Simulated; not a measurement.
## ZnF2: transverse stress against strain

ZnF2 (rutile, P4_2/mnm, 11.603 Å³/atom at rest, c along z) under a strain ε along c (axis z), the other axes held. PBEsol in a plane-wave DFT program (PAW, default set), 420 eV, 7×7×11 Γ-centred mesh, Fermi-Dirac smearing 0.05 eV; ions are relaxed within the symmetry of each cell. Stress is positive for a compressed cell.

Here s stands for strain and y for stress xx.

```csv
strain (%),stress xx (GPa)
-1.20,1.16
-0.60,0.58
0.00,0.01
0.60,-0.55
1.20,-1.09
3.00,?
```

Fit y of the 5 rows that show it with a straight line. Means: s 0, y 0.022. About the means, the sum of products is -3.3780 and the sum of squares of s is 3.6000; the slope is their ratio. Least squares gives y = 0.022 - 0.9383·s. Residuals (row less fit): 0.012, -0.005, -0.012, -0.009, 0.014; standard error 0.014 (degrees of freedom: 3). The slope gives the elastic constant C13 = 94 ± 0.7 GPa.

Q: Estimate the missing y (s = 3.00); what did the run itself give?

A: y = 0.022 - 0.9383 × 3.0 = -2.793 GPa. The calculation gives -2.61 GPa, 0.183 GPa above the prediction (4.9 % of the range of y in the table). The row lies outside the fitted rows, so this is an extrapolation. From the scatter of the fitted rows alone, a prediction at this place has a standard error of 0.027 GPa, so the miss is 6.8 times that.

One order more, fitted to all 11 runs of the series, follows each within 0.01, so the miss is the next term of a smooth law. Rows are the converged runs of the series near zero and its far end; series whose fitted rows scatter by over a few per cent of the range, as at a crossing or softening among them, aren't shown in this form. Most that stay on the fit to the last digits aren't either.
